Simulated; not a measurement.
# CsSnI3, response to strain

Base system: CsSnI3 in the cubic perovskite structure (space group Pm-3m, No. 221; a = 6.271 Å). Axes: x, y, z lie along the cube axes.

Strains are applied to the cell and any free atomic positions relax.

Computed with PBE (PAW; 420 eV plane waves; without spin-orbit coupling).

Notes on the quantities. pressure: mean of the normal stresses, compression positive; energy relative to the base: free energy F.

```csv
change,volume per atom,pressure,hole mass,energy relative to the base
base,49.33 Å³,0.11 GPa,0.048 mₑ (at R),0 meV/atom
uniaxial strain ε_zz = +0.60 %,49.63 Å³,0.02 GPa,0.051 mₑ (at R),0.0 meV/atom
uniaxial strain ε_zz = +1.20 %,49.92 Å³,-0.07 GPa,0.053 mₑ (at R),+0.4 meV/atom
uniaxial strain ε_zz = +1.80 %,50.22 Å³,?,?,?
uniaxial strain ε_zz = +2.40 %,50.51 Å³,-0.23 GPa,–,+2.2 meV/atom
uniaxial strain ε_zz = +3.00 %,50.81 Å³,-0.30 GPa,"0.063 mₑ along z, 0.059 mₑ across (at R)",+3.6 meV/atom
```

Question: Some entries are withheld; estimate them.

Answer: 
- uniaxial strain ε_zz = +1.80 %, pressure: -0.15 GPa
- uniaxial strain ε_zz = +1.80 %, hole mass: 0.056 mₑ (at R)
- uniaxial strain ε_zz = +1.80 %, energy relative to the base: +1.1 meV/atom

With I present, leaving out spin-orbit coupling can change the band edges. The levels and masses belong to the bands next to the band gap. Masses are band curvatures over ±0.01 Å⁻¹ around the edge. Stability against distortions was not tested. Many cubic perovskites are stable only at high temperature; tilts and polar distortions were not tested.
